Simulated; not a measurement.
A structure of hcp Mg (0 0 1) on silicon (1 1 1) (film strained to the substrate, faces as cut) off equilibrium:

```xyz
46
Lattice="6.6994 0.0000 0.0096 -3.3497 5.8018 -0.0103 -1.9141 1.7457 26.2204" Properties=species:S:1:pos:R:3 pbc="T T T"
Si    -1.3136     1.2130     0.9225
Si     1.8934     3.5043     0.9349
Si     0.3096     5.3328     0.9564
Si    -0.7648     1.4520     3.2065
Si     2.5781     3.4228     3.1972
Si    -0.6619     5.3487     3.1719
Si    -1.8444     3.4220     3.9245
Si     1.5103     5.3435     4.0839
Si     1.5074     1.4665     3.9439
Si    -1.8586     3.4263     6.3312
Si     1.4891     5.3564     6.4121
Si     1.4918     1.4880     6.3399
Si    -2.9687     5.3608     7.1434
Si     3.7189     1.5017     7.1547
Si     0.3646     3.4122     7.1523
Si    -2.9846     5.3634     9.5079
Si     3.7170     1.4971     9.5191
Si     0.3576     3.4134     9.5201
Si    -0.7577     1.4849    10.3376
Si     2.5961     3.4278    10.2930
Si    -0.7517     5.3622    10.2812
Si    -0.7636     1.4657    12.7446
Si     2.6105     3.4261    12.6496
Si    -0.7548     5.3719    12.6351
Si    -1.8517     3.4513    13.4454
Si     1.4349     5.2849    13.5024
Si     1.5002     1.5075    13.4613
Si    -1.3903     3.8883    15.7210
Si     0.9654     4.4437    15.7150
Si     1.7111     2.1348    15.7289
Mg     0.0716     2.8037    17.8544
Mg     3.5519     2.9689    17.6209
Mg    -1.4914     5.9102    17.5982
Mg     1.8574     5.8450    17.7736
Mg     1.8372     3.8705    20.1704
Mg    -1.5200     3.9518    20.1898
Mg     0.1636     6.8491    20.1751
Mg    -3.1446     6.7712    20.2440
Mg     0.1650     2.9787    22.7166
Mg     3.4888     3.0410    22.6819
Mg    -1.4719     5.8408    22.6847
Mg     1.8604     5.7901    22.6266
Mg     1.7170     4.0068    25.3435
Mg    -1.5373     3.9319    25.2414
Mg     0.3061     6.9106    24.9942
Mg    -3.2015     6.8121    25.0837
```

The numbers are results of PBE (plane waves to 420 eV, PAW), not measurements. Spin–orbit coupling is left out; the runs are not spin-polarised. Its k-point mesh 5×5×1, Fermi–Dirac width 0.05 eV.

Problem. What forces act on the atoms (eV/Å, in the order given), and what is the pressure?

Solution. 
```csv
atom,Fx,Fy,Fz
Si1,0.146,-0.174,-0.174
Si2,0.137,0.243,-0.056
Si3,-0.351,-0.054,0.003
Si4,0.183,-0.101,0.036
Si5,0.180,0.149,0.021
Si6,0.112,-0.016,-0.102
Si7,-0.104,0.058,-0.004
Si8,-0.077,-0.065,0.073
Si9,-0.114,-0.052,0.011
Si10,-0.042,0.058,-0.126
Si11,0.066,-0.019,0.126
Si12,-0.028,-0.082,-0.064
Si13,0.000,0.013,0.020
Si14,0.025,-0.001,-0.065
Si15,0.007,-0.020,-0.073
Si16,0.017,-0.004,-0.031
Si17,0.003,0.012,-0.007
Si18,-0.009,-0.025,0.116
Si19,-0.035,-0.099,0.088
Si20,0.121,0.038,-0.038
Si21,-0.032,0.101,-0.057
Si22,-0.039,-0.092,0.090
Si23,-0.053,0.008,-0.051
Si24,0.065,-0.054,-0.045
Si25,-0.059,0.008,0.031
Si26,0.076,0.101,-0.071
Si27,0.021,0.029,0.034
Si28,-0.024,-0.116,0.255
Si29,0.087,0.120,-0.082
Si30,-0.180,-0.069,0.170
Mg31,-0.025,-0.051,-0.171
Mg32,0.041,-0.040,-0.171
Mg33,-0.006,0.082,-0.192
Mg34,0.019,0.108,-0.077
Mg35,0.018,-0.040,0.029
Mg36,0.026,0.016,0.026
Mg37,0.016,0.014,-0.104
Mg38,-0.023,-0.005,-0.099
Mg39,-0.047,0.000,0.073
Mg40,-0.011,-0.071,-0.020
Mg41,0.052,-0.002,0.001
Mg42,-0.016,0.056,0.120
Mg43,-0.081,0.027,0.102
Mg44,-0.014,-0.032,0.132
Mg45,0.017,0.007,0.220
Mg46,-0.066,0.042,0.099
```

Pressure: -0.78 GPa.
